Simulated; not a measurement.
The parent structure is V$_{5}$Si$_{3}$ (space group I4/mcm, No. 140).

```yaml
crystal:
  lattice:
    - [-4.65442, 4.65442, 2.33863]
    - [4.65442, -4.65442, 2.33863]
    - [4.65442, 4.65442, -2.33863]
  atoms:
    - { symbol: V, position: [0.77510, 0.07473, 0.84983] }
    - { symbol: V, position: [0.22490, 0.92527, 0.15017] }
    - { symbol: V, position: [0.07473, 0.22490, 0.29963] }
    - { symbol: V, position: [0.92527, 0.77510, 0.70037] }
    - { symbol: V, position: [0.72490, 0.57473, 0.29963] }
    - { symbol: V, position: [0.27510, 0.42527, 0.70037] }
    - { symbol: V, position: [0.42527, 0.72490, 0.15017] }
    - { symbol: V, position: [0.57473, 0.27510, 0.84983] }
    - { symbol: V, position: [0.25000, 0.75000, 0.50000] }
    - { symbol: V, position: [0.75000, 0.25000, 0.50000] }
    - { symbol: Si, position: [0.16601, 0.66601, 0.83203] }
    - { symbol: Si, position: [0.83399, 0.33399, 0.16797] }
    - { symbol: Si, position: [0.66601, 0.83399, 0.50000] }
    - { symbol: Si, position: [0.33399, 0.16601, 0.50000] }
    - { symbol: Si, position: [0.75000, 0.75000, 0.00000] }
    - { symbol: Si, position: [0.25000, 0.25000, 0.00000] }
```

Cartesian axes are those of the cell as printed.

All numbers come from PBEsol, no SOC.

For the base:

- Volume per atom: 12.67 Å³
- Pressure: 0.0 GPa

Modification: compressive biaxial strain of 2.33 % in the plane normal to [001], as in epitaxy on a mismatched substrate; the out-of-plane cell vector and the atoms relax.

How does this affect the volume per atom?

The volume per atom decreases by 0.42 Å³, from 12.67 Å³ to 12.25 Å³.

What does the calculation give for the energy relative to the base after the change?

The energy grows by 22 meV/atom.

Predict the new pressure.

The pressure (mean of the normal stresses, compression positive) goes from zero to 8.4 GPa.

A biaxial case was relaxed in a doubled cell and then solved in the primitive one. Without a gap, meshes like the base's 9×9×9 leave anisotropic stresses uncertain by several tenths of a GPa, and small strain energies with them. Whether these cells are dynamically stable was not tested. Starting moments died away, wholly or in part, for the base; another magnetic solution may exist. The final runs are not spin-polarised.
